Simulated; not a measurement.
## SiC under load (space group Imm2): band-edge transport data

Here is the system:

```xyz
2
Lattice="0.1046 2.2962 2.0880 2.2962 0.1046 2.0880 2.4008 2.4008 0.0000" Properties=species:S:1:pos:R:3 pbc="T T T"
Si     0.0000     0.0000     0.0155
C      1.2004     1.2004     1.0286
```

Computed with r2SCAN with spin-orbit coupling, rigid bands (plane waves, PAW). Condition of this run: uniaxial stress along [110] of -35 GPa (compression positive) (the target of the relaxation). Cell: cell and atoms relaxed with PBEsol, then loaded as said.

```json
{
 "band_gap": "0.56 eV",
 "electron conductivity mass (300 K, dilute)": "0.27 (x), 0.27 (y), 0.55 (z) mₑ",
 "hole conductivity mass (300 K, dilute)": "0.65 (x), 0.65 (y), 0.47 (z) mₑ",
 "effective density of states N_c (300 K)": "6.1e18 cm⁻³",
 "effective density of states N_v (300 K)": "1.2e19 cm⁻³",
 "density_of_states_mass_electrons": "0.39 mₑ",
 "density_of_states_mass_holes": "0.61 mₑ",
 "Seebeck coefficient, n-type 1e19 cm⁻³, 300 K": "-180 μV/K",
 "best n-type power factor at 300 K for τ = 10 fs (best of x, y and z; densities from 1e16 to 1e21 cm⁻³ tried, whether or not they can be reached)": "3.4 μW/(cm·K²) at 3e19 cm⁻³",
 "Seebeck coefficient, p-type 1e19 cm⁻³, 300 K": "244 μV/K"
}
```

Rigid bands; masses and Seebeck coefficients take one relaxation time τ for all states and one kind of carrier; polarons and phonon drag are left out. The masses along x, y and z come from the diagonal of the conductivity tensor. Under this load x and y aren't principal axes: both carriers are lighter along [110] than along [1-10], which the equal x and y values don't show. Geometry: cell and atoms relaxed with PBEsol.
